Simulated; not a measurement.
Consider the following.

```
CELL_PARAMETERS angstrom
      3.26059     0.00000     0.00000
      0.00000     6.52290     0.00000
      0.00000     0.00000     4.61297
ATOMIC_POSITIONS crystal
  P  0.50000 0.00000 0.74781
  P  0.00000 0.75443 0.24999
  As 0.50000 0.50000 0.75179
  P  0.00000 0.24557 0.24999
  B  0.00000 0.00000 0.99417
  B  0.50000 0.75965 0.49342
  B  0.00000 0.50000 0.01942
  B  0.50000 0.24035 0.49342
```

No spin polarisation.

Level of theory: Kohn–Sham DFT with the PBE functional, run with PAW and 420 eV plane waves, without spin-orbit coupling, earlier PAW set. Settings: 10×5×7 k-points, 0.05 eV Fermi–Dirac smearing.

### Question
What electron mass does the calculation give?

### Answer
1.2 mₑ along k, 0.22 mₑ across (off the special points).

### Question
Estimate the valence-band top at Γ (three highest levels, from the VBM).

### Answer
0.00, -0.06, -0.10 eV.

### Question
Predict the hole mass.

### Answer
0.15 mₑ along a, 2.9 mₑ along b, 0.26 mₑ along c (at Γ).

### Question
Predict the gap character (in this cell's own zone, which can be folded).

### Answer
Indirect, Γ → Γ–Z (40 % along).

These are small ordered cells, not random alloys; other orderings at the same x differ. Effective masses come from finite differences of ±0.01 Å⁻¹. Along k means along the line from Γ to the band edge. No phonon test of stability was made. The cell was made from BP by this change: x(As) = 0.25, 8 atoms, Pmm2.
